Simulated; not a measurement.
Start of a relaxation of rock-salt LiF (1 1 0) on silicon (1 1 0) (film strained to the substrate, started from cuts of the bulks and a machine-learned relaxation; slabs Si16 and F16Li16, which can lie off the formulas), prepared with a machine-learned potential:

```
CELL_PARAMETERS angstrom
      3.86787     0.00000    -0.00254
      3.86787     5.47000     0.00339
      0.62650    -0.87857    30.51098
ATOMIC_POSITIONS crystal
  Si 0.21404 0.51646 0.12146
  Si 0.46606 0.76444 0.12166
  Si 0.23029 0.00983 0.05970
  Si 0.48519 0.25503 0.05891
  Si 0.17528 0.53551 0.24729
  Si 0.42581 0.78516 0.24723
  Si 0.19509 0.02554 0.18434
  Si 0.44577 0.27498 0.18422
  Si 0.13576 0.55540 0.37328
  Si 0.38679 0.80456 0.37336
  Si 0.15534 0.04555 0.31032
  Si 0.40613 0.29513 0.31029
  Si 0.09678 0.57593 0.49816
  Si 0.34985 0.82269 0.49843
  Si 0.11613 0.06562 0.43606
  Si 0.36828 0.31340 0.43593
  F  0.91471 0.89824 0.60644
  F  0.41488 0.39730 0.60611
  F  0.65088 0.65446 0.65357
  F  0.14955 0.15554 0.65356
  F  0.38481 0.41270 0.70336
  F  0.88484 0.91262 0.70339
  F  0.11941 0.17033 0.75294
  F  0.61944 0.67029 0.75297
  F  0.85395 0.92807 0.80252
  F  0.35399 0.42802 0.80254
  F  0.58835 0.68586 0.85215
  F  0.08832 0.18587 0.85216
  F  0.32179 0.44446 0.90200
  F  0.82301 0.94325 0.90193
  F  0.05741 0.20137 0.94929
  F  0.55757 0.70115 0.94948
  Li 0.15111 0.65445 0.65187
  Li 0.65036 0.15498 0.65206
  Li 0.41424 0.89784 0.60715
  Li 0.91378 0.39820 0.60681
  Li 0.61951 0.17022 0.75274
  Li 0.11940 0.67033 0.75272
  Li 0.88476 0.41267 0.70380
  Li 0.38454 0.91285 0.70377
  Li 0.08850 0.68578 0.85179
  Li 0.58833 0.18594 0.85178
  Li 0.35396 0.92801 0.80288
  Li 0.85384 0.42813 0.80288
  Li 0.55793 0.20101 0.94831
  Li 0.05723 0.70158 0.94882
  Li 0.82184 0.44416 0.90364
  Li 0.32194 0.94404 0.90371
```

Calculation: PBE (plane waves to 420 eV, PAW). Spin–orbit coupling is left out; the runs are not spin-polarised. Its k-point mesh 7×4×1, Fermi–Dirac width 0.05 eV.

Held fixed: cell quantities a, b, gamma; free forces relaxed under 0.04 eV/Å.

**Question.** What does it relax into, and how much energy is released?

**Answer.** The energy falls by 1.031 eV, and the end has space group P1.

```
CELL_PARAMETERS angstrom
      3.86767     0.00041    -0.03935
      3.86827     5.46919     0.07611
      0.33561    -0.26672    29.93775
ATOMIC_POSITIONS crystal
  Si 0.26756 0.50909 0.11822
  Si 0.52068 0.75582 0.12038
  Si 0.18086 0.09278 0.07270
  Si 0.47445 0.29953 0.04873
  Si 0.27132 0.50547 0.24880
  Si 0.52165 0.75512 0.24917
  Si 0.26487 0.01138 0.18457
  Si 0.51439 0.26181 0.18381
  Si 0.27847 0.49765 0.37804
  Si 0.52853 0.74764 0.37861
  Si 0.27587 0.00088 0.31374
  Si 0.52612 0.25060 0.31338
  Si 0.21756 0.55992 0.49050
  Si 0.51094 0.76608 0.51328
  Si 0.28781 0.98614 0.44407
  Si 0.54181 0.23245 0.44220
  F  0.80083 0.95191 0.60536
  F  0.30095 0.45046 0.60272
  F  0.55457 0.69656 0.65275
  F  0.05262 0.19855 0.65260
  F  0.30733 0.44339 0.70224
  F  0.80717 0.94347 0.70253
  F  0.06094 0.18954 0.75191
  F  0.56118 0.68930 0.75191
  F  0.81517 0.93532 0.80129
  F  0.31522 0.43525 0.80122
  F  0.56933 0.68127 0.85073
  F  0.06937 0.18123 0.85089
  F  0.32335 0.42745 0.90033
  F  0.82437 0.92645 0.90049
  F  0.07852 0.17241 0.94884
  F  0.57668 0.67414 0.94917
  Li 0.05241 0.69857 0.65033
  Li 0.55378 0.19711 0.65044
  Li 0.30148 0.94983 0.60811
  Li 0.79891 0.45153 0.60891
  Li 0.56103 0.18939 0.75131
  Li 0.06100 0.68942 0.75134
  Li 0.80751 0.44315 0.70351
  Li 0.30725 0.94328 0.70319
  Li 0.06902 0.68157 0.84978
  Li 0.56951 0.18108 0.84983
  Li 0.31537 0.93512 0.80181
  Li 0.81514 0.43534 0.80177
  Li 0.57557 0.17551 0.94392
  Li 0.07968 0.67171 0.94490
  Li 0.82363 0.42737 0.90273
  Li 0.32495 0.92597 0.90273
```
